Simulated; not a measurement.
Start from ZrSe$_{2}$ in the CdI2 type structure (space group P-3m1, No. 164; layered, stacked along the Cartesian z axis).

```xyz
3
Lattice="3.7351 0.0000 0.0000 -1.8675 3.2347 0.0000 0.0000 0.0000 6.0315" Properties=species:S:1:pos:R:3 pbc="T T T"
Zr     0.0000     0.0000     0.0000
Se     0.0000     2.1564     1.5988
Se     1.8675     1.0782     4.4328
```

Cartesian axes are those of the cell as printed.

Method: DFT with PBE-D3(BJ), PAW potentials and a 420 eV plane-wave cutoff, scalar-relativistic without spin-orbit coupling.

Base values:

* **Band gap**: zero
* **Shortest interatomic distance**: 2.684 Å

One thing is altered: a pure shear with ε_xz = ε_zx = 0.0057; the atoms relax in the strained cell.

**Question.** Estimate the effect on the largest internal atomic displacement, band gap and shortest interatomic distance.

**Answer.** The largest internal atomic displacement amounts to 0.017 Å; the band gap is still zero; the shortest interatomic distance hardly moves (2.684 Å against 2.683 Å).

Whether these cells are dynamically stable was not tested. All final runs are without spin polarisation. Gaps under 0.05 eV, about the width of the smearing, are given as zero. A zero or small gap of ZrSe2 can be the functional's error rather than a property of the material.
